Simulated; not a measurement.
A set of related cells and their band gap.

Cell A: anthracene, C14H10 (P2₁/c), two molecules and 48 atoms in the cell, k-point mesh 5×6×4 on the run's own vectors.
```xyz
48
Lattice="8.3977 0.0000 -0.0613 0.0000 5.9422 0.0000 -6.3105 0.0000 9.1138" Properties=species:S:1:pos:R:3 pbc="T T T"
C     -1.5921     0.1776     3.3643
C     -2.0452     4.8482     2.9146
C      6.7291     4.3720     1.6217
C      7.5679     5.1407     0.7641
C      1.6534     4.6747     8.6167
C      2.4706     5.4437     7.7782
C      2.8706     4.9923     6.4855
C      3.6793     5.7647     5.6883
C      4.1324     1.0940     6.1380
C     -4.6419     1.5702     7.4308
C     -5.4807     0.8016     8.2885
C      0.4338     1.2675     0.4358
C     -0.3834     0.4985     1.2744
C     -0.7834     0.9499     2.5670
H     -1.8845     0.5417     4.3491
H      5.7061     4.2442     3.4905
H      6.3880     3.3964     1.2789
H      1.3098     3.6964     8.2769
H      2.5240     4.0157     6.1477
H      3.9717     5.4005     4.7035
H     -3.6189     1.6981     5.5620
H     -4.3008     2.5458     7.7737
H      0.7774     2.2459     0.7756
H     -0.4368     1.9266     2.9048
C     -0.5195     3.1487     5.7189
C     -0.0664     1.8771     6.1686
C     -0.4430     1.4009     7.4002
C     -1.2818     2.1696     8.2578
C      4.6326     1.7036     0.4052
C      3.8155     2.4726     1.2437
C      3.4154     2.0212     2.5363
C      2.6068     2.7936     3.3336
C      2.1536     4.0651     2.8839
C      2.5303     4.5413     1.6524
C      3.3690     3.7727     0.7947
C     -2.5454     4.2387     8.6474
C     -1.7283     3.4697     7.8088
C     -1.3282     3.9210     6.5162
H     -0.2271     3.5128     4.7341
H      0.5800     1.2730     5.5314
H     -0.1019     0.4253     7.7430
H      4.9763     0.7252     0.7450
H      3.7620     1.0445     2.8741
H      2.3144     2.4294     4.3184
H      1.5072     4.6692     3.5212
H      2.1891     5.5169     1.3095
H     -2.8890     5.2170     8.3076
H     -1.6748     4.8977     6.1784
```

Cell B: phenanthrene, C14H10 (P2₁), two molecules and 48 atoms in the cell; the lattice changed much in the relaxation (its first vector from 8.4 to 9.2 Å along x), so the packing may differ from the measured crystal's, k-point mesh 4×6×4 on the run's own vectors.
```
CELL_PARAMETERS angstrom
      9.19660     0.00000     1.18280
      0.00000     5.85783     0.00000
     -0.11422     0.00000     8.57323
ATOMIC_POSITIONS crystal
  C  0.63748 0.77549 0.42934
  C  0.73368 0.60500 0.46876
  C  0.87898 0.61270 0.40965
  C  0.93496 0.79164 0.31027
  C  0.83733 0.96726 0.27331
  C  0.68911 0.95386 0.33317
  C  0.89031 0.15520 0.17692
  C  0.03328 0.17134 0.12009
  C  0.13464 0.99869 0.15266
  C  0.28210 0.01599 0.09068
  C  0.38062 0.84780 0.11799
  C  0.33368 0.65621 0.20912
  C  0.18991 0.63631 0.27235
  C  0.08668 0.80557 0.24625
  H  0.52295 0.76698 0.47460
  H  0.69488 0.46580 0.54673
  H  0.95055 0.47786 0.44169
  H  0.61617 0.08820 0.30184
  H  0.81365 0.28624 0.14985
  H  0.07273 0.31636 0.04793
  H  0.31580 0.16516 0.01957
  H  0.49412 0.86449 0.07019
  H  0.41090 0.52343 0.23197
  H  0.15739 0.48673 0.34312
  C  0.36252 0.27549 0.57066
  C  0.26632 0.10500 0.53124
  C  0.12102 0.11270 0.59035
  C  0.06504 0.29164 0.68973
  C  0.16267 0.46726 0.72669
  C  0.31089 0.45386 0.66683
  C  0.10969 0.65520 0.82308
  C  0.96672 0.67134 0.87991
  C  0.86536 0.49869 0.84734
  C  0.71790 0.51599 0.90932
  C  0.61938 0.34780 0.88201
  C  0.66632 0.15621 0.79088
  C  0.81009 0.13631 0.72765
  C  0.91332 0.30557 0.75375
  H  0.47705 0.26698 0.52540
  H  0.30512 0.96580 0.45327
  H  0.04945 0.97786 0.55831
  H  0.38383 0.58820 0.69816
  H  0.18635 0.78624 0.85015
  H  0.92727 0.81636 0.95207
  H  0.68420 0.66516 0.98043
  H  0.50588 0.36449 0.92981
  H  0.58910 0.02343 0.76803
  H  0.84261 0.98673 0.65688
```

Computed with an electronic-structure code (plane waves, PAW), the program's default PAW set, cutoff 420 eV, 500 eV for r2SCAN. The structures are at rest with PBE+D3(BJ); other levels are single points on them. HSE06 runs on coarser k-point meshes, which give the PBE gaps of the finer ones within 0.03 eV. Neutral cells; Fermi-Dirac smearing of at most 0.05 eV in the solids, energies taken to zero width. The lattices are those relaxed with PBE+D3(BJ), so at other levels the solids can be strained, which adds to the spread. Larger cells are relaxed from a start prepared with the learned potential CHGNet, on a coarser mesh till forces fall under 0.03 eV/Å, which some starts already meet. Cells are local rest points, mostly with their start's symmetry. A dispersion term ran beside these levels; it doesn't touch the electrons. Gaps are highest filled to lowest empty Kohn-Sham level on the run's k-point mesh, states of defects and surfaces included; edges off the mesh make the true gap smaller, and under 0.08 eV counts as none.

Question: What does PBE give for the band gap of each cell (eV)?

Answer: 
| cell | PBE |
|---|---|
| A | 1.95 |
| B | 2.80 |

With PBE the value of B exceeds that of A by 0.85 eV.

Question: How do the other levels compare?

Answer: 
```tsv
cell	r2SCAN	HSE06
A	2.08	2.66
B	2.99	3.61
```

With r2SCAN the value of B exceeds that of A by 0.91 eV. With HSE06 the value of B exceeds that of A by 0.95 eV.

The program is an electronic-structure code.
